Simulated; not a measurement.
Cost and result by functional for the adsorption energy of F on the (111) surface of silicon (2x2 Si adatom at T4; a constructed slab, bottom: 4 H on 4 bottom sites), one in a cell of 52 Å², started at the site 'top Si #2', in the program (plane waves, PAW). Single points on the PBE structure, on one kind of machine; costs are rough ratios of the slab run's core time (references not counted) to the cheapest single point. r2SCAN's cost holds its higher cutoff (500 against 420 eV). Differences are taken against r2SCAN for comparison alone: no measured value is at hand, so the table doesn't rank accuracy.

Set-up: 38 atoms, 12.9 Å thick at the start with caps and adatoms under the adsorbate (thin: gaps and levels are the slab's own); mesh 3x3x1; 0.01 eV smearing; dipole correction on; 20 atoms held, the rest relaxed; held to the start's symmetry, so lower structures may exist; spin-polarised, ending with about 1.0 μB a cell; orders that need a larger cell were not tried, no spin-orbit, no U, no dispersion correction. At the end it is bonded to Si. In PBE it is, or lies within 0.03 eV of, the lowest of the starts that converged. These notes are the PBE run's. r2SCAN: The program's check for a lower electronic state was not made. Adsorption energies are against ½ F2(g). A negative adsorption energy means that the adsorbate is more stable on the surface than in its reference.

```json
[
 {"functional": "RPBE", "relative cost": "1", "adsorption energy (eV)": "-4.32", "less r2SCAN (eV)": "0.47"},
 {"functional": "r2SCAN", "relative cost": "2", "adsorption energy (eV)": "-4.79", "less r2SCAN (eV)": "0.00"},
 {"functional": "PBE (the relaxed run's value)", "relative cost": "–", "adsorption energy (eV)": "-4.42", "less r2SCAN (eV)": "0.37"}
]
```

The values span 0.47 eV, while the single points' costs differ by a factor of roughly 2. Differences are of unrounded values.

The program is a first-principles code.
